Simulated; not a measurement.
## (ZnSe)4/(CdSe)4 wurtzite (10-10) superlattice on CdSe (ZnSe held in this type, which need not be the stable form)

A (10-10) superlattice of 4 layers of ZnSe and 4 of CdSe (both in the wurtzite type), in-plane lattice that of CdSe; the cell holds Zn8Se16Cd8 (ZnSe held in this type, which need not be the stable form). Offsets are the edge of CdSe less that of ZnSe.

Methods: PBE (plane waves to 420 eV, PAW); HSE06 (plane waves to 420 eV, PAW). Geometries and values that name no level are of the first. No spin–orbit coupling; PBE gaps are too small against experiment. Its k-point mesh 6×4×1, Fermi–Dirac width 0.01 eV. HSE06 ran on meshes of its own (4×3×1); its edges and gaps are taken over the mesh and over extra points off it, mostly where PBE has its edges.

The period is 28.44 Å, the in-plane lattice vector is 4.383 Å and the strain of bulk ZnSe held on this lattice, in plane and along the normal comes out as +8.29 and +7.64 %, then -5.21 %. The PBE gap of the superlattice over the mesh and listed points off it comes out as 0.49 eV, the HSE06 gap of the superlattice over the mesh and listed points off it comes out as 1.44 eV and the valence offset, CdSe less ZnSe (PBE) comes out as -0.17 eV.

```yaml
crystal:
  lattice:
    - [4.38321, 0.00000, 0.00000]
    - [0.00000, 7.15444, 0.00000]
    - [0.00000, 0.00000, 28.44317]
  atoms:
    - { symbol: Zn, position: [0.00000, 0.00101, 0.99897] }
    - { symbol: Se, position: [0.00000, 0.36280, 0.00410] }
    - { symbol: Zn, position: [0.50000, 0.49427, 0.03937] }
    - { symbol: Se, position: [0.50000, 0.86357, 0.03360] }
    - { symbol: Zn, position: [0.50000, 0.99326, 0.11484] }
    - { symbol: Se, position: [0.50000, 0.36321, 0.12029] }
    - { symbol: Zn, position: [0.00000, 0.49376, 0.15587] }
    - { symbol: Se, position: [0.00000, 0.86340, 0.15067] }
    - { symbol: Zn, position: [0.00000, 0.99376, 0.23175] }
    - { symbol: Se, position: [0.00000, 0.36340, 0.23696] }
    - { symbol: Zn, position: [0.50000, 0.49326, 0.27278] }
    - { symbol: Se, position: [0.50000, 0.86321, 0.26734] }
    - { symbol: Zn, position: [0.50000, 0.99427, 0.34826] }
    - { symbol: Se, position: [0.50000, 0.36357, 0.35402] }
    - { symbol: Zn, position: [0.00000, 0.50101, 0.38865] }
    - { symbol: Se, position: [0.00000, 0.86280, 0.38353] }
    - { symbol: Cd, position: [0.00000, 0.00505, 0.47091] }
    - { symbol: Se, position: [0.00000, 0.38444, 0.47088] }
    - { symbol: Cd, position: [0.50000, 0.50957, 0.51544] }
    - { symbol: Se, position: [0.50000, 0.88548, 0.51631] }
    - { symbol: Cd, position: [0.50000, 0.00930, 0.60522] }
    - { symbol: Se, position: [0.50000, 0.38508, 0.60446] }
    - { symbol: Cd, position: [0.00000, 0.50898, 0.64903] }
    - { symbol: Se, position: [0.00000, 0.88481, 0.64962] }
    - { symbol: Cd, position: [0.00000, 0.00898, 0.73859] }
    - { symbol: Se, position: [0.00000, 0.38481, 0.73800] }
    - { symbol: Cd, position: [0.50000, 0.50930, 0.78241] }
    - { symbol: Se, position: [0.50000, 0.88508, 0.78316] }
    - { symbol: Cd, position: [0.50000, 0.00957, 0.87218] }
    - { symbol: Se, position: [0.50000, 0.38548, 0.87131] }
    - { symbol: Cd, position: [0.00000, 0.50505, 0.91671] }
    - { symbol: Se, position: [0.00000, 0.88444, 0.91674] }
```
